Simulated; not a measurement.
```xyz
19
Lattice="23.0000 0.0000 0.0000 0.0000 19.5000 0.0000 0.0000 0.0000 2.8088" Properties=species:S:1:pos:R:3 pbc="T T T"
Au     5.8591     9.7500     0.0000
Au     6.9943     7.5342     1.4044
Au     6.9943    11.9658     1.4044
Au     8.5897     5.6061     0.0000
Au     8.6582     9.7500     0.0000
Au     8.5897    13.8939     0.0000
Au    10.0599     7.6133     1.4044
Au    10.0599    11.8867     1.4044
Au    11.5000     5.4372     0.0000
Au    11.5000     9.7500     0.0000
Au    11.5000    14.0628     0.0000
Au    12.9401     7.6133     1.4044
Au    12.9401    11.8867     1.4044
Au    14.4103     5.6061     2.8088
Au    14.3418     9.7500     2.8088
Au    14.4103    13.8939     2.8088
Au    16.0057     7.5342     1.4044
Au    16.0057    11.9658     1.4044
Au    17.1409     9.7500     2.8088
```

All values below come from PBE (plane waves to 420 eV, PAW). Mesh 1×1×22. No spin polarisation. Isolated but for its images some 11 Å away. A model structure. Only distortions within the start's symmetry and period were free. Values not marked SOC lack spin–orbit coupling. Buckling under compression is shut out by symmetry and the short period.

Task: Say what this body is, and give its properties.

Result: Bare Au wire along [110], 19 atoms a period. An idealised model, cut from the bulk lattice.
| Quantity | Value |
|---|---|
| largest distance between nuclei across the axis | 11.28 Å |
| energy over the bulk Au | +312 meV/atom |
| PBE gap | none (under 0.01 eV) |
| crossings of the Fermi level between Γ and the zone edge (49 points) | 16, each for both spins (ideal conductance 16 × 2e²/h) |
| work function (PBE) | 5.05 eV |
| axial stiffness dF/dε | 205 nN |
